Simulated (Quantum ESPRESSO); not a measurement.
A self-consistent single point of AlFe₃ (Fm-3m, 4 atoms in the cell) with Quantum ESPRESSO

Method of the run: LDA (PZ), PSlibrary PAW (LDA) pseudopotentials (plane waves; Quantum ESPRESSO).

This input was run:

```fortran
&CONTROL
 calculation = 'scf'
 prefix = 'alfe3'
 outdir = './out'
 pseudo_dir = './'
 verbosity = 'high'
 tprnfor = .true.
 tstress = .true.
/
&SYSTEM
 ibrav = 2
 A = 5.74540800
 nat = 4
 ntyp = 2
 ecutwfc = 55
 ecutrho = 330
 occupations = 'smearing'
 smearing = 'fermi-dirac'
 degauss = 0.0073499
 nspin = 2
 starting_magnetization(2) = 0.500
/
&ELECTRONS
 conv_thr = 1.0e-11
 mixing_beta = 0.2
/
ATOMIC_SPECIES
Al    26.9815  Al.pz-n-kjpaw_psl.1.0.0.UPF
Fe    55.8450  Fe.pz-n-kjpaw_psl.1.0.0.UPF
ATOMIC_POSITIONS {crystal}
Al    0.00000000    0.00000000    0.00000000
Fe    0.50000000    0.50000000    0.50000000
Fe    0.25000000    0.25000000    0.25000000
Fe    0.75000000    0.75000000    0.75000000
K_POINTS {automatic}
5 5 5  0 0 0
```

Log, with long lists cut:

```
     file Al.pz-n-kjpaw_psl.1.0.0.UPF: wavefunction(s)  3S 3P renormalized
     file Fe.pz-n-kjpaw_psl.1.0.0.UPF: wavefunction(s)  4S 4P 3D renormalized
     G-vector sticks info
     --------------------
     sticks:   dense  smooth     PW     G-vecs:    dense   smooth      PW
     Sum        1345     889    265                32455    17573    2837

     bravais-lattice index     =            2
     lattice parameter (alat)  =      10.8572  a.u.
     unit-cell volume          =     319.9626 (a.u.)^3
     number of atoms/cell      =            4
     number of atomic types    =            2
     number of electrons       =        27.00
     number of Kohn-Sham states=           18
     kinetic-energy cutoff     =      55.0000  Ry
     charge density cutoff     =     330.0000  Ry
     scf convergence threshold =      1.0E-11
     mixing beta               =       0.2000
     number of iterations used =            8  plain     mixing
     Exchange-correlation= SLA  PZ   NOGX NOGC
                           (   1   1   0   0   0   0   0)

     crystal axes: (cart. coord. in units of alat)
               a(1) = (  -0.500000   0.000000   0.500000 )
               a(2) = (   0.000000   0.500000   0.500000 )
               a(3) = (  -0.500000   0.500000   0.000000 )

     reciprocal axes: (cart. coord. in units 2 pi/alat)
               b(1) = ( -1.000000 -1.000000  1.000000 )
               b(2) = (  1.000000  1.000000  1.000000 )
               b(3) = ( -1.000000  1.000000 -1.000000 )

     ./Al.pz-n-kjpaw_psl.1.0.0.UPF
     Pseudo is Projector augmented-wave + core cor, Zval =  3.0
     Shape of augmentation charge: PSQ
     Using radial grid of 1135 points,  6 beta functions with:
     Q(r) pseudized with 0 coefficients

     ./Fe.pz-n-kjpaw_psl.1.0.0.UPF
     Pseudo is Projector augmented-wave + core cor, Zval =  8.0
     Shape of augmentation charge: PSQ
   [... lines left out ...]
         2        Fe     tau(   2) = (  -0.5000000   0.5000000   0.5000000  )
         3        Fe     tau(   3) = (  -0.2500000   0.2500000   0.2500000  )
         4        Fe     tau(   4) = (  -0.7500000   0.7500000   0.7500000  )

   Crystallographic axes

     site n.     atom                  positions (cryst. coord.)
         1        Al     tau(   1) = (  0.0000000  0.0000000  0.0000000  )
         2        Fe     tau(   2) = (  0.5000000  0.5000000  0.5000000  )
         3        Fe     tau(   3) = (  0.2500000  0.2500000  0.2500000  )
         4        Fe     tau(   4) = (  0.7500000  0.7500000  0.7500000  )

     number of k points=    10  Fermi-Dirac smearing, width (Ry)=  0.0073
                       cart. coord. in units 2pi/alat
        k(    1) = (   0.0000000   0.0000000   0.0000000), wk =   0.0080000
        k(    2) = (  -0.2000000   0.2000000  -0.2000000), wk =   0.0640000
        k(    3) = (  -0.4000000   0.4000000  -0.4000000), wk =   0.0640000
   [... 7 lines left out ...]

     Dense  grid:    32455 G-vectors     FFT dimensions: (  45,  45,  45)

     Smooth grid:    17573 G-vectors     FFT dimensions: (  40,  40,  40)

     Initial potential from superposition of free atoms

     starting charge      26.9967, renormalised to      27.0000
     Self-consistent Calculation

     iteration #  1     ecut=    55.00 Ry     beta= 0.20
     Davidson diagonalization with overlap

---- Real-time Memory Report at c_bands before calling an iterative solver
           150 MiB given to the printing process from OS
            50 MiB allocation reported by mallinfo(arena+hblkhd)
------------------
     ethr =  1.00E-02,  avg # of iterations =  2.0

     Threshold (ethr) on eigenvalues was too large:
     Diagonalizing with lowered threshold

     Davidson diagonalization with overlap

---- Real-time Memory Report at c_bands before calling an iterative solver
           171 MiB given to the printing process from OS
            60 MiB allocation reported by mallinfo(arena+hblkhd)
------------------
     ethr =  5.23E-04,  avg # of iterations =  4.4

     total energy              =    -449.35728960 Ry
     estimated scf accuracy    <       0.24280718 Ry

     total magnetization       =     7.10 Bohr mag/cell
     absolute magnetization    =     7.22 Bohr mag/cell

   [... lines left out ...]
           185 MiB given to the printing process from OS
            73 MiB allocation reported by mallinfo(arena+hblkhd)
------------------
     ethr =  1.00E-13,  avg # of iterations =  1.0

     total energy              =    -449.45361971 Ry
     estimated scf accuracy    <          3.4E-11 Ry

     total magnetization       =     5.36 Bohr mag/cell
     absolute magnetization    =     5.75 Bohr mag/cell

     iteration # 40     ecut=    55.00 Ry     beta= 0.20
     Davidson diagonalization with overlap

---- Real-time Memory Report at c_bands before calling an iterative solver
           185 MiB given to the printing process from OS
            73 MiB allocation reported by mallinfo(arena+hblkhd)
------------------
     ethr =  1.00E-13,  avg # of iterations =  1.4

     Magnetic moment per site  (integrated on atomic sphere of radius R)
     atom   1 (R=0.179)  charge=  1.2938  magn= -0.0569
     atom   2 (R=0.179)  charge=  6.4897  magn=  2.2559
     atom   3 (R=0.179)  charge=  6.5544  magn=  1.6253
     atom   4 (R=0.179)  charge=  6.5544  magn=  1.6253
     End of self-consistent calculation

 ------ SPIN UP ------------

          k = 0.0000 0.0000 0.0000 (  2229 PWs)   bands (ev):

     2.1573   7.8003   7.8003   8.2833   8.2833   8.2833   9.0043   9.0043
     9.0043  10.8491  10.8491  11.0827  11.0827  11.0827  11.4545  11.4545
    17.3915  17.3915

     occupation numbers
     1.0000   1.0000   1.0000   1.0000   1.0000   1.0000   1.0000   1.0000
     1.0000   0.9998   0.9998   0.9981   0.9981   0.9981   0.9280   0.9280
     0.0000   0.0000

          k =-0.2000 0.2000-0.2000 (  2196 PWs)   bands (ev):

     2.7220   7.7858   7.7858   7.9675   8.5991   8.5991   8.8753   9.0086
     9.0086  10.6845  10.7052  10.7052  10.8870  10.8870  11.4533  11.4533
    14.2276  16.5843

     occupation numbers
     1.0000   1.0000   1.0000   1.0000   1.0000   1.0000   1.0000   1.0000
     1.0000   1.0000   1.0000   1.0000   0.9997   0.9997   0.9288   0.9288
     0.0000   0.0000

   [... 8 blocks of this kind left out ...]

 ------ SPIN DOWN ----------

          k = 0.0000 0.0000 0.0000 (  2229 PWs)   bands (ev):

     2.3036   9.1161   9.1161   9.1545   9.1545   9.1545  10.4339  10.4339
    10.4339  12.4857  12.4857  12.4857  13.0170  13.0170  13.0819  13.0819
    18.2033  18.2035

     occupation numbers
     1.0000   1.0000   1.0000   1.0000   1.0000   1.0000   1.0000   1.0000
     1.0000   0.0004   0.0004   0.0004   0.0000   0.0000   0.0000   0.0000
     0.0000   0.0000

          k =-0.2000 0.2000-0.2000 (  2196 PWs)   bands (ev):

     2.8672   8.6569   8.9479   8.9479   9.6658   9.6658  10.1791  10.3865
    10.3865  12.0479  12.1428  12.1428  12.9576  12.9576  13.1031  13.1031
    15.3752  17.4239

     occupation numbers
     1.0000   1.0000   1.0000   1.0000   1.0000   1.0000   1.0000   1.0000
     1.0000   0.0330   0.0130   0.0130   0.0000   0.0000   0.0000   0.0000
     0.0000   0.0000

   [... 8 blocks of this kind left out ...]

     the Fermi energy is    11.7101 ev

!    total energy              =    -449.45361971 Ry
     estimated scf accuracy    <          8.6E-12 Ry
     smearing contrib. (-TS)   =      -0.01075181 Ry
     internal energy E=F+TS    =    -449.44286790 Ry

     The total energy is F=E-TS. E is the sum of the following terms:
     one-electron contribution =       4.69165862 Ry
     hartree contribution      =      31.52709574 Ry
     xc contribution           =     -93.56666586 Ry
     ewald contribution        =    -128.54378736 Ry
     one-center paw contrib.   =    -263.55116904 Ry
      -> PAW hartree energy AE =     134.03125914 Ry
      -> PAW hartree energy PS =    -133.83501229 Ry
      -> PAW xc energy AE      =    -356.47578963 Ry
      -> PAW xc energy PS      =      92.72837373 Ry
      -> total E_H with PAW    =      31.72334259 Ry
      -> total E_XC with PAW   =    -357.31408175 Ry

     total magnetization       =     5.36 Bohr mag/cell
     absolute magnetization    =     5.75 Bohr mag/cell

     convergence has been achieved in  40 iterations

     Forces acting on atoms (cartesian axes, Ry/au):

     atom    1 type  1   force =     0.00000000    0.00000000    0.00000000
   [... zero for the other atoms too ...]

     Total force =     0.000000     Total SCF correction =     0.000000

          total   stress  (Ry/bohr**3)                   (kbar)     P=     -161.44
  -0.00109746   0.00000000   0.00000000         -161.44        0.00        0.00
   0.00000000  -0.00109746  -0.00000000            0.00     -161.44       -0.00
   0.00000000  -0.00000000  -0.00109746            0.00       -0.00     -161.44

   JOB DONE.
```

The run converged in 40 iterations.

The starting cell comes from a database of computed structures (which also holds hypothetical and non-ambient phases and stackings), without a prior relaxation at this level. Its lattice was rescaled by up to half a per cent. The magnetic order is the one reached from the typed start; others were not searched systematically. With a pressure of about -16 GPa the cell is away from its equilibrium volume at this level.

Cost on one core of a shared machine: roughly 70 s.
